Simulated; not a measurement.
A slab of composition Si4Br (20 atoms a cell, 13.6 Å from the lowest to the highest atom), built from the crystal Si of space group 227, at the in-plane lattice given

Method: HSE06, at the PBE geometry (plane waves to 420 eV, PAW).

Slab: 20 atoms; k 4x2x1, smearing 0.025 eV, dipole-corrected; single point; on the structure that PBE left under its start's symmetry; no spin, no spin-orbit, no U.

End structure:

```xyz
20
Lattice="3.8396 0.0000 0.0000 0.0000 7.6792 0.0000 0.0000 0.0000 31.0000" Properties=species:S:1:pos:R:3 pbc="T T T"
Si     0.0000     0.6932    19.2352
Si     0.0000     3.1083    19.3006
Si     1.9198     0.0973    18.0020
Si     1.9198     3.7507    18.0968
Si     1.9198     1.9677    16.5524
Si     1.9198     5.7279    16.7954
Si     3.8396     1.9673    15.2083
Si     3.8396     5.7120    15.3925
Si     3.8396     3.8870    13.8384
Si     3.8396     7.6317    14.0225
Si     1.9198     3.8710    12.4355
Si     1.9198     7.6313    12.6785
Si     1.9198     5.8483    11.1340
Si     1.9198     1.8225    11.2289
Si     3.8396     6.4907     9.9303
Si     3.8396     1.2266     9.9957
Br     0.0000     7.5691    21.3226
Br     0.0000     3.7597    21.4403
Br     3.8396     5.8393     7.7906
Br     3.8396     2.0298     7.9082
```

The gap of the slab on its k-mesh is 1.62 eV and the highest filled level below the top vacuum level is 6.13 eV. The cost is around 18 core-minutes (rough).
